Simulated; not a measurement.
Starting geometry of a relaxation of a model of amorphous Si$_{24}$O$_{47}$H$_{2}$, as a machine-learned potential (CHGNet) left it. It is a model cell: composition and starting density were chosen by hand, and all elements were melted together. Formal charges leave 4 electrons over.

```xyz
73
Lattice="10.1871 0.0000 0.0000 0.0000 10.1871 0.0000 0.0000 0.0000 10.1871" Properties=species:S:1:pos:R:3 pbc="T T T"
Si     5.7504     9.1596     9.0924
Si     0.7227     4.3590     7.2388
Si     0.1029     1.4466     6.9738
Si     4.4092     3.1589     0.6510
Si     8.3481    10.0657     5.4102
Si     3.1842     6.1347     7.3140
Si     5.7598     5.2802     6.0076
Si     5.4439     6.9367     3.4690
Si     4.6652     2.6861     5.5757
Si     3.1215     8.0752     9.8549
Si     2.8876     3.5827     3.1837
Si     4.8678     1.9137     8.3689
Si     8.2867     6.7385     2.5160
Si     0.1895     7.9677     4.4610
Si     8.2062     3.5528     2.7162
Si     9.7960     1.2838     1.5963
Si     8.5147     8.9997     0.4493
Si     0.3981     3.1107     4.6106
Si     9.9998     7.0481     7.4865
Si     3.5920     5.8377     1.4642
Si     6.3499     1.3902     3.5454
Si     7.2078     7.6943     6.9714
Si     0.8373    10.1330     9.4540
Si     3.1006     8.1707     4.9611
O      8.9177     2.6816     1.5196
O      7.6664     0.8174     4.2965
O      5.1663     1.4204     4.6805
O      0.5037     1.2372     0.2127
O      5.2396     0.3269     8.3680
O      0.9438     0.3956     7.8895
O      9.6251     9.3973     4.6540
O      9.8256     9.0363     9.6698
O      5.9583     3.6555     5.9170
O      9.6640     7.0501     3.3193
O      3.6378     2.6967     2.0371
O      7.3021     8.9022     5.8771
O      0.6647     1.7298     5.4543
O      7.0160     7.3591     3.3468
O      3.2644     9.4527     5.9394
O      4.4213     8.0936     3.9843
O      0.2004     2.8933     7.7487
O      3.5525     3.4629     4.6714
O      9.0670     3.3786     4.0989
O      1.3538     3.0487     3.2992
O      7.1395     9.4313     9.8864
O      4.0118     2.1600     6.9726
O      8.5493     7.6772     7.8766
O      8.3553     7.5043     1.0732
O      5.0179     6.4295     1.9850
O      3.0153     7.2942     8.4353
O      4.6889     5.5283     7.2106
O      2.6836     7.0369     0.8482
O      8.7271     0.0037     1.5688
O      8.1138     5.1277     2.2966
O      5.2904     5.6964     4.5101
O      7.0683     6.1958     6.3308
O      5.8302     0.4566     2.3277
O      9.8451     5.4500     7.8189
O      8.8043     0.7834     6.7136
O      2.8106     5.1527     2.7283
O      2.8894     6.8145     5.8636
O      6.7226     2.9222     3.0371
O      3.8440     2.2102     9.6249
O      2.2152     9.4117     9.8781
O      0.0533     7.1857     5.8821
O      0.7614     4.3473     5.5991
O      2.2161     4.8623     7.6836
O      4.6461     8.5784    10.1281
O      1.7388     8.2313     4.0455
O      5.9555     8.0216     7.9433
O      3.9132     4.7023     0.3333
H      3.9138    10.1185     5.6430
H      6.5164     0.2196     1.6728
```

Calculation: PBE, scalar-relativistic without spin-orbit coupling (plane waves to 420 eV, PAW). Sampling: the zone centre alone; Fermi-Dirac width 0.02 eV; no spin polarisation. One k-point is coarse where levels lie close to the Fermi energy, as here: forces can move by some tenths of an eV/Å on a denser mesh. The cell is held.

Bonds are counted up to Si-Si 2.60 Å, Si-O 1.90 Å, Si-H 1.70 Å, O-O 1.58 Å, O-H 1.16 Å, H-H 0.90 Å. Two cations that share two anions don't count as bonded, nor two that share one unless they lie closer than Si-Si 2.38 Å.

What does the relaxation do?

The energy falls by 21 meV/atom in 11 steps, and the largest force component goes from 1.28 to 0.028 eV/Å. The run converged. Stress components of up to 3.1 GPa stay. Mean coordination at one set of cut-offs (metal atoms count anions alone where O, N, F or Cl are present): Si 3.83 to 3.92, O 2.00 to 2.00, H 1.00 to 1.00. A later run seeded with moments kept them and lay lower, so this end isn't the lowest state found.

How do the atoms move (Å, apart from the cell's own change and a common shift)?


| atom | dx | dy | dz |
|---|---|---|---|
| O63 | -0.79 | -0.14 | -0.08 |
| Si4 | -0.42 | -0.10 | -0.29 |
| Si12 | -0.38 | -0.01 | 0.32 |
| O29 | -0.04 | 0.12 | 0.27 |
| H72 | 0.14 | 0.01 | -0.26 |
| O46 | 0.21 | 0.14 | 0.14 |
| O71 | -0.24 | -0.03 | -0.09 |
| O39 | 0.09 | 0.08 | -0.21 |
| O49 | 0.02 | -0.17 | -0.08 |
| O40 | -0.06 | -0.08 | -0.16 |
| O27 | 0.14 | -0.02 | 0.13 |
| O70 | -0.02 | 0.17 | -0.04 |
| Si9 | 0.14 | 0.02 | 0.08 |
| H73 | -0.13 | -0.06 | 0.05 |
| O35 | 0.13 | 0.03 | -0.06 |
| O42 | 0.12 | -0.08 | 0.01 |
| O33 | 0.12 | 0.06 | 0.01 |
| Si8 | -0.02 | -0.07 | -0.10 |
| O44 | 0.11 | -0.06 | 0.01 |
| O38 | -0.05 | 0.02 | -0.11 |
| Si11 | 0.11 | -0.05 | 0.01 |
| O26 | 0.10 | 0.02 | -0.06 |
| O57 | -0.05 | -0.02 | 0.09 |
| O61 | 0.07 | 0.08 | 0.03 |
| O56 | -0.01 | 0.10 | -0.01 |
| Si19 | 0.00 | 0.05 | 0.09 |
| O53 | 0.07 | -0.06 | 0.05 |
| O48 | 0.09 | -0.03 | -0.02 |
| Si22 | 0.00 | 0.09 | 0.01 |
| O34 | -0.05 | -0.02 | 0.07 |
| Si1 | -0.01 | 0.04 | 0.08 |
| O45 | -0.01 | 0.00 | 0.09 |
| O50 | 0.06 | -0.04 | 0.05 |
| Si24 | 0.02 | 0.00 | -0.08 |
| O43 | 0.06 | -0.02 | -0.05 |
| Si20 | -0.05 | -0.06 | -0.02 |
| O68 | 0.02 | -0.05 | 0.05 |
| O65 | -0.01 | 0.02 | 0.07 |
| O47 | -0.03 | 0.04 | 0.05 |
| O31 | 0.07 | 0.02 | 0.01 |
| O60 | 0.04 | -0.05 | 0.03 |
| O67 | 0.01 | 0.02 | -0.06 |
| Si5 | 0.06 | 0.03 | -0.02 |
| O28 | 0.03 | -0.03 | 0.05 |
| O36 | 0.04 | 0.04 | -0.03 |
| Si7 | 0.04 | 0.05 | -0.02 |
| O69 | -0.02 | -0.06 | -0.01 |
| O52 | -0.01 | 0.00 | 0.06 |
| Si18 | 0.06 | -0.01 | -0.02 |
| Si21 | 0.05 | 0.00 | 0.04 |
| Si14 | -0.01 | -0.02 | 0.05 |
| Si10 | 0.01 | -0.03 | 0.04 |
| Si2 | 0.00 | 0.03 | -0.03 |
| O58 | 0.02 | 0.01 | 0.04 |
| Si17 | 0.03 | -0.02 | 0.01 |
| O32 | 0.00 | 0.03 | -0.02 |
| Si6 | 0.03 | 0.01 | -0.01 |
| O55 | 0.03 | 0.00 | -0.02 |
| O64 | 0.01 | -0.03 | 0.00 |
| Si3 | 0.02 | 0.03 | 0.00 |
| Si23 | 0.04 | 0.00 | 0.00 |
| O41 | 0.00 | 0.03 | -0.01 |
| O25 | -0.02 | 0.00 | -0.03 |
| O59 | 0.02 | 0.03 | 0.00 |
| O66 | -0.01 | 0.02 | -0.03 |
| O37 | 0.03 | 0.00 | 0.00 |
| O51 | 0.03 | -0.01 | -0.02 |
| O30 | 0.02 | 0.02 | 0.00 |
| Si16 | -0.02 | 0.00 | 0.00 |
| O62 | 0.01 | -0.02 | -0.01 |
| O54 | -0.02 | -0.01 | 0.01 |
| Si13 | 0.00 | -0.01 | -0.01 |
| Si15 | 0.01 | 0.00 | 0.00 |
